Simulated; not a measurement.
Unnamed-code run on OsO2 (P4_2/mnm, 6 atoms in the cell): self-consistent single point.

Method: RPBE-D3BJ-ATM, default PAW files made with PBE (plane waves; the unnamed code).

```xyz
6
Lattice="4.5003 0.0000 0.0000 0.0000 4.5003 0.0000 0.0000 0.0000 3.1839" Properties=species:S:1:pos:R:3 pbc="T T T"
Os     0.0000     0.0000     0.0000
Os     2.2502     2.2502     1.5919
O      1.3865     1.3865     0.0000
O      0.8636     3.6367     1.5919
O      3.1138     3.1138     0.0000
O      3.6367     0.8636     1.5919
```

Reference input (self-consistent single point, DFT, RPBE, plane waves, default PAW files made with PBE): kpoints.mp_grid.grid = 7 7 10; hamiltonian.xc = rpbe; hamiltonian.pseudopotentials = {kind: paw} (the program's default PAW files); scf.occupations.method = cold; scf.occupations.width = 0.05 eV. This run's input differs from it in these lines:

```diff
@@ -17,2 +17,3 @@
   xc: rpbe
+  dispersion: d3bjatm
   pseudopotentials:
```

Output (repeated stretches shortened):

```
SCF iter   1: F=—  HF=-25073.165194 eV  |F-HF|=—  |Δ(HF+E_count)|=         —  Δρ=1.21e-2  dr2=3.97e-2  ethr=1.77e-3  ⟨swp⟩=5.8  Hψ=7673  notcnv=0  defer=10
all-band conjugate gradients solve this SCF's bands
preconditioner: auto → LDOS
SCF iter   2: F=—  HF=-25073.160003 eV  |F-HF|=—  |Δ(HF+E_count)|=   5.19e-3  S|Δr|=    0.00e0  Δρ=2.88e-3  dr2=2.19e-3  ethr=7.09e-5  ⟨swp⟩=2.3  Hψ=4215  notcnv=0  defer=87
SCF iter   3: F=—  HF=-25073.159534 eV  |F-HF|=—  |Δ(HF+E_count)|=   4.68e-4  S|Δr|=    0.00e0  Δρ=7.95e-4  dr2=2.51e-4  ethr=3.90e-6  ⟨swp⟩=2.0  Hψ=3625  notcnv=0  defer=87
SCF iter   4: F=—  HF=-25073.159473 eV  |F-HF|=—  |Δ(HF+E_count)|=   6.12e-5  S|Δr|=    0.00e0  Δρ=2.21e-4  dr2=1.93e-5  ethr=4.49e-7  ⟨swp⟩=2.1  Hψ=2966  notcnv=0  defer=87
SCF iter   5: F=—  HF=-25073.159331 eV  |F-HF|=—  |Δ(HF+E_count)|=   1.42e-4  S|Δr|=    0.00e0  Δρ=4.64e-5  dr2=1.09e-6  ethr=3.44e-8  ⟨swp⟩=2.0  Hψ=3063  notcnv=0  defer=87
SCF iter   6: F=-25073.159331 eV  HF=-25073.159331 eV  |F-HF|=1.27e-8  |Δ(HF+E_count)|=   2.75e-7  S|Δr|=    0.00e0  Δρ=7.82e-6  dr2=1.67e-8  ethr=1.79e-10  ⟨swp⟩=8.9  Hψ=8862  notcnv=0
SCF 1 converged in 6 iterations: F = -25073.159331 eV  dr2 = 1.67e-8
Stability not checked (fill_not_monotonic)
Free energy (F): -25073.159331 eV
Internal energy: -25073.160221 eV  (E = F + TS)
E sigma→0 (E₀):  -25073.159628 eV
Entropy (-TS):   0.000890 eV (0.148 meV/atom)
Fermi energy:    14.467966 eV
--- Forces (eV/Å), atoms counted from 1 ---
  atom   1  Os     0.00000000    -0.00000000     0.00000000
  atom   2  Os     0.00000000     0.00000000     0.00000000
  atom   3  O     -0.05171907    -0.05171907     0.00000000
  atom   4  O      0.05171907    -0.05171907     0.00000000
  atom   5  O      0.05171907     0.05171907     0.00000000
  atom   6  O     -0.05171907     0.05171907     0.00000000
--- Stress (GPa, compression-positive) ---
      -10.234850       0.000000       0.000000
        0.000000     -10.234850       0.000000
        0.000000       0.000000      -6.885038
  P = ⅓ Tr σ = -9.1182 GPa (-91.182 kbar)
  The stress holds the Pulay correction. Without it, at fixed plane waves, as pw.x and ABINIT print it: P = -9.7690 GPa
```

The run converged in 6 iterations. Against the reference run the pressure goes from 8.57 to -9.12 GPa and the largest force goes from 0.079 to 0.073 eV/Å.

The starting cell comes from a database of published, mostly measured structures (it also holds non-ambient and calculated ones), without a prior relaxation at this level. Spin-orbit coupling is off. Spin polarisation is off. With a pressure of about -9 GPa the cell is away from its equilibrium volume at this level. The unnamed code's pressure includes its estimate of the finite-basis (Pulay) stress. Without the estimate this run gives -9.77 GPa.

Keys are those of the unnamed code.
